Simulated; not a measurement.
Consider Au in the fcc (Cu type) structure (space group Fm-3m, No. 225; a = 4.158 Å; relaxed with 0.1 eV smearing). Axes: x, y, z lie along the cube axes.

(Cell as relaxed with PBE.)

Levels (PAW, earlier PAW set): PBE (420 eV, no spin-orbit coupling); r2SCAN (500 eV, no spin-orbit coupling).

Each level relaxes its own structure.

```json
[
 {"base": "volume per atom", "PBE": "17.97 Å³", "r2SCAN": "17.54 Å³"},
 {"base": "lattice parameter a", "PBE": "4.158 Å", "r2SCAN": "4.124 Å"},
 {"base": "band gap", "PBE": "zero", "r2SCAN": "zero"}
]
```

It is then changed as follows: uniaxial strain ε_xx = +5.99 %, all other strain components held at zero; the atoms relax in the strained cell.

```tsv
quantity	PBE	r2SCAN
energy relative to the base (free energy F)	+27 meV/atom	[?]
pressure (mean of the normal stresses, compression positive)	-6.7 GPa	[?]
shortest interatomic distance	2.940 Å	[?]
```

Q: Given the PBE results, estimate those of r2SCAN.

A: 
- energy relative to the base (free energy F), r2SCAN: +28 meV/atom
- pressure (mean of the normal stresses, compression positive), r2SCAN: -7.4 GPa
- shortest interatomic distance, r2SCAN: 2.916 Å

PBE's energy relative to the base lies 1.5 meV/atom below r2SCAN's; PBE's pressure lies 0.7 GPa above r2SCAN's; PBE's shortest interatomic distance lies 0.024 Å above r2SCAN's (0.8 %). Neither level is exact; r2SCAN is the comparison here, not a measurement.

No phonon test of stability was made.
